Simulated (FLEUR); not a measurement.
Input and output of a self-consistent single point for NbH (Cmme, 4 atoms in the cell) (FLEUR).

Level of theory: LDA (Vosko-Wilk-Nusair), all-electron FLAPW (FLEUR), scalar-relativistic valence with spin-orbit coupling in second variation in FLEUR.

```
NbH
1.0
    1.85422    -2.40469     0.00000
    1.85422     2.40469     0.00000
    0.00000     0.00000     4.82729
Nb H
2 2
Direct
  0.75000   0.25000   0.26884
  0.25000   0.75000   0.73116
  0.25000   0.25000   0.00000
  0.75000   0.75000   0.00000
```

Reference input (self-consistent single point, DFT, LDA (Vosko-Wilk-Nusair), all-electron FLAPW (FLEUR), scalar-relativistic valence): Kmax = 4.4 1/bohr; GmaxXC = 15.4 1/bohr; xcFunctional = vwn; jspins = 1; l_soc = F; mode = gauss; fermiSmearingEnergy = 0.00499791 Htr; mesh (inpgen div1-3) = 11 11 7; inpgen gamma flag = false; Gmax = 15.4 1/bohr; numbands = 0; maxIterBroyd = 15. This run's input differs from it in these lines:

```diff
@@ -18,2 +18,3 @@
 &kpt div1=11 div2=11 div3=7 /
+&soc 0.0 0.0 /
 &end /
@@ -31,5 +32,5 @@
       <magnetism jspins="1"/>
-      <soc l_soc="F" theta="0.0" phi="0.0" spav="F"/>
+      <soc l_soc="T" theta="0.0" phi="0.0" spav="F"/>
       <expertModes spex="0" secvar="F"/>
-      <geometryOptimization l_f="T" forcealpha="1.0" forcemix="BFGS" epsdisp="0.00001" epsforce="0.00001"/>
+      <geometryOptimization l_f="F" forcealpha="1.0" forcemix="BFGS" epsdisp="0.00001" epsforce="0.00001"/>
       <ldaU l_linMix="F" mixParam="0.05" spinf="1.0"/>
```

Output, abridged:

```
 Iteration:     1   Distance:      16.49952554 me/bohr^3
 Iteration:     2   Distance:      14.97626665 me/bohr^3
 Iteration:     3   Distance:       5.30101447 me/bohr^3
 Iteration:     4   Distance:       3.75580324 me/bohr^3
 Iteration:     5   Distance:       2.34451180 me/bohr^3
   [... 8 lines left out ...]
 Iteration:    14   Distance:       0.00008476 me/bohr^3
 Iteration:    15   Distance:       0.00002152 me/bohr^3
 Iteration:    16   Distance:       0.00001947 me/bohr^3
 Iteration:    17   Distance:       0.00000638 me/bohr^3
 Run finished successfully
 Stop message:
   all done

[file out, last iteration]
             iter=     17
[...]
          total density-effective poten   -1.2415092131E+04
          total charge density-energy d   -2.3070168972E+02
 Updated energy parameters for spin:           1
[...]
 fermi energy and band-weighting factors:
   [... 8 lines left out ...]

[...]
FERMIE:
          first approx. to ef    (T=0)  :   0.514103 htr   (energy of the highest occ. eigenvalue)
          number of occ. states  (T=0)  :       6828
          first approx. to seigv (T=0)  : -17.802475 htr
          sum of weights of occ. states :  28.000000
          sum of semicore charge        :   0.000000 e
          fermi energy=   0.51414 har   work function= -13.99049 ev
          number of valence electrons=  56.00000
   [... lines left out ...]
     k-point=   20
     k-point=   21
     k-point=   22
     k-point=   23
     k-point=   24
     k-point=   25
     k-point=   26
     k-point=   27
     k-point=   28
     k-point=   29
     k-point=   30
     k-point=   31
     k-point=   32
     k-point=   33
     k-point=   34
     k-point=   35
     k-point=   36
     k-point=   37
     k-point=   38
     k-point=   39
     k-point=   40
     k-point=   41
     k-point=   42
```

The run converged in 17 iterations. 

The starting cell comes from a database of computed structures (which also holds hypothetical and non-ambient phases and stackings), without a prior relaxation at this level. Its lattice was rescaled by a random factor within 2.5 % of one. Values depend on the basis (sphere radii, cutoffs, local orbitals), which need not be converged.

Cost on one core of a shared machine: roughly 5 min.
